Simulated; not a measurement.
# KCl: energy against volume

KCl (rock salt, Fm-3m, 30.411 Å³/atom at rest, cube axes along x, y and z) under an equal strain ε along all three axes. PBEsol in a plane-wave DFT program (PAW, default set), 420 eV, 9×9×9 Γ-centred mesh, Fermi-Dirac smearing 0.05 eV; ions are relaxed within the symmetry of each cell.

Here V stands for volume and E for E less E0.

```csv
volume (Å³/atom),E less E0 (meV/atom),pressure (GPa)
28.622,6.94,1.31
29.063,3.85,0.95
29.508,1.69,0.61
29.957,0.43,0.30
30.411,0.00,0.01
30.869,0.36,-0.26
31.332,1.47,-0.50
31.800,3.27,-0.73
32.272,5.73,-0.94
33.231,?,?
```

Fit E of the 9 rows that show it with the third-order Birch-Murnaghan form, a cubic in V^(-2/3). With u = V^(-2/3) - 0.1027, the rows have u = 0.0041727, 0.0030888, 0.0020225, 0.0009735, -0.0000609, -0.0010787, -0.0020823, -0.0030719, -0.0040457. Least squares gives E = 0.005 + 70.3·u + 374299·u² + 1749063·u³. Residuals (row less fit): -0.002, 0.005, -0.003, 0.000, -0.002, -0.003, 0.004, 0.000, -0.001; standard error 0.004 (degrees of freedom: 5). Its minimum lies at u = -0.0000940, so V0 = (0.1026060)^(-3/2) = 30.43. There d²E/du² = 747600 and d³E/du³ = 1.049e7, so B0 = (4/9) × 30.43^(-7/3) × 747600 × 0.160218 = 18.4 GPa (the last factor turns the table's units into GPa).

**Question.** What does the fit predict for E at V = 33.231, and how far is the calculated value from it?

**Answer.** u = -0.0059530, so E = 0.005 + 70.3 × (-0.0059530) + 374299 × (-0.0059530)² + 1749063 × (-0.0059530)³ = 12.482 meV/atom. The calculation gives 12.48 meV/atom, which the fit meets to the printed digits. The row lies outside the fitted rows, so this is an extrapolation. The fitted rows scatter only by rounding.

Other structures, which can take over under pressure, weren't tried. Rows are the converged runs of the series near zero and its far end; series whose fitted rows scatter by over a few per cent of the range, as at a crossing or softening among them, aren't shown in this form.
